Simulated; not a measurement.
Base system: HgTe in the zinc blende structure (space group F-43m, No. 216).

```xyz
2
Lattice="0.0000 3.3253 3.3253 3.3253 0.0000 3.3253 3.3253 3.3253 0.0000" Properties=species:S:1:pos:R:3 pbc="T T T"
Te     4.9880     4.9880     4.9880
Hg     0.0000     0.0000     0.0000
```

Computed with PBE, scalar-relativistic without spin-orbit coupling.

One change was made to it. Results:

The density rises by 0.24 g/cm³, from 7.41 g/cm³ to 7.65 g/cm³; the band gap is still zero.

**Question.** Which of these changes matches the shifts?
A) Te → Sb
B) Hg → Au
C) Hg → Pd

**Answer.** A, Te → Sb. For comparison, the density in the other runs: Hg → Au gives 8.72 g/cm³; Hg → Pd gives 7.03 g/cm³.

Swap products start from the parent's structure and symmetry; they can be hypothetical, and stability was not tested. No spin polarisation for HgSb (odd electron count), AuTe (odd electron count) and PdTe. The zero gap of HgTe is real: it is a semimetal with inverted bands. HgSb can't have a gap in a run without spin polarisation, since its electron count is odd.
